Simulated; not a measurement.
Here is the system:

End structure of Cl on the (100) surface of germanium (p(2x2) alternately buckled dimers; a constructed slab, bottom: dihydride, held), one in a cell of 66 Å², started at the site 'over Ge at depth 1.6 Å':

```yaml
crystal:
  lattice:
    - [8.14587, 0.00000, 0.00000]
    - [0.00000, 8.14587, 0.00000]
    - [0.00000, 0.00000, 30.50000]
  atoms:
    - { symbol: Ge, position: [0.25000, 0.00000, 0.34812] }
    - { symbol: Ge, position: [0.75000, 0.00000, 0.34812] }
    - { symbol: Ge, position: [0.25000, 0.50000, 0.34812] }
    - { symbol: Ge, position: [0.75000, 0.50000, 0.34812] }
    - { symbol: Ge, position: [0.25000, 0.25000, 0.39534] }
    - { symbol: Ge, position: [0.75000, 0.25000, 0.39534] }
    - { symbol: Ge, position: [0.25000, 0.75000, 0.39534] }
    - { symbol: Ge, position: [0.75000, 0.75000, 0.39534] }
    - { symbol: Ge, position: [0.99798, 0.25025, 0.44210] }
    - { symbol: Ge, position: [0.50202, 0.24975, 0.44210] }
    - { symbol: Ge, position: [0.99798, 0.74975, 0.44210] }
    - { symbol: Ge, position: [0.50202, 0.75025, 0.44210] }
    - { symbol: Ge, position: [0.99146, 0.00000, 0.48903] }
    - { symbol: Ge, position: [0.50156, 0.00000, 0.48925] }
    - { symbol: Ge, position: [0.99844, 0.50000, 0.48925] }
    - { symbol: Ge, position: [0.50854, 0.50000, 0.48903] }
    - { symbol: Ge, position: [0.24606, 0.99937, 0.53336] }
    - { symbol: Ge, position: [0.74711, 0.00040, 0.53922] }
    - { symbol: Ge, position: [0.25442, 0.49922, 0.53378] }
    - { symbol: Ge, position: [0.75354, 0.49995, 0.53872] }
    - { symbol: Ge, position: [0.25299, 0.24805, 0.57958] }
    - { symbol: Ge, position: [0.74672, 0.25156, 0.58716] }
    - { symbol: Ge, position: [0.25237, 0.75047, 0.57977] }
    - { symbol: Ge, position: [0.74622, 0.74908, 0.58704] }
    - { symbol: Ge, position: [0.00831, 0.24968, 0.63089] }
    - { symbol: Ge, position: [0.48924, 0.26060, 0.63233] }
    - { symbol: Ge, position: [0.00664, 0.75453, 0.63135] }
    - { symbol: Ge, position: [0.48895, 0.74076, 0.63238] }
    - { symbol: Ge, position: [0.11271, 0.00236, 0.67046] }
    - { symbol: Ge, position: [0.42633, 0.00084, 0.67239] }
    - { symbol: Ge, position: [0.13897, 0.50255, 0.65744] }
    - { symbol: Ge, position: [0.43463, 0.50069, 0.68408] }
    - { symbol: H, position: [0.39806, 0.00000, 0.31517] }
    - { symbol: H, position: [0.10194, 0.00000, 0.31517] }
    - { symbol: H, position: [0.89806, 0.00000, 0.31517] }
    - { symbol: H, position: [0.60194, 0.00000, 0.31517] }
    - { symbol: H, position: [0.39806, 0.50000, 0.31517] }
    - { symbol: H, position: [0.10194, 0.50000, 0.31517] }
    - { symbol: H, position: [0.89806, 0.50000, 0.31517] }
    - { symbol: H, position: [0.60194, 0.50000, 0.31517] }
    - { symbol: Cl, position: [0.01131, 0.00088, 0.73802] }
```

Slab: 41 atoms, 11.3 Å thick at the start with caps and adatoms under the adsorbate (thin: gaps and levels are the slab's own); k 3x3x1, smearing 0.01 eV, dipole-corrected; 24 atoms held, the rest relaxed; no symmetry held; spin-polarised, ending with about 0.3 μB a cell, a value that depends on the mesh; orders that need a larger cell were not tried, no spin-orbit, no U, no dispersion correction. The slab shows no gap over 0.04 eV on its mesh. At the end it is bonded to Ge. In PBE this state lies 0.09 eV over the lowest of the starts that converged ('top Ge #2').

A negative adsorption energy means that the adsorbate is more stable on the surface than in its reference.

**Question.** What is the computed change of the step from the bottom to the top vacuum level, against the clean slab (PBE)?

**Answer.** 0.66 eV

**Question.** Give the adsorption energy against ½ Cl2(g) at the level PBE.

**Answer.** -1.71 eV

**Question.** Give the work function of the top face at the level PBE.

**Answer.** 5.10 eV

**Question.** Give the change of the work function at the level PBE.

**Answer.** 0.57 eV
